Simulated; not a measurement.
The parent structure is Li2Se in the anti-fluorite structure (space group Fm-3m, No. 225; a = 6.006 Å). Axes: x, y, z lie along the cube axes.

Level of theory: PBE/PAW, no spin-orbit coupling.

Before the change:

| Quantity | Value |
|---|---|
| Smallest direct gap | 3.38 eV |
| Valley order | X along ⟨100⟩ 2.98 eV; Γ 3.38 eV |

Modification: compressive biaxial strain of 1.25 % in the plane normal to [111], as in epitaxy on a mismatched substrate; the out-of-plane cell vector and the atoms relax.

Task: Predict the new smallest direct gap, valley order and out-of-plane strain.

Result: The smallest direct gap increases by 0.05 eV, from 3.38 eV to 3.43 eV; the valley order (the lowest conduction-band minima on the path, energy above the VBM, named in the base's zone) becomes X along [010] 2.94 eV; Γ 3.43 eV (base: X along ⟨100⟩ 2.98 eV; Γ 3.38 eV); the out-of-plane strain comes out as +0.55 %.

Whether these cells are dynamically stable was not tested.
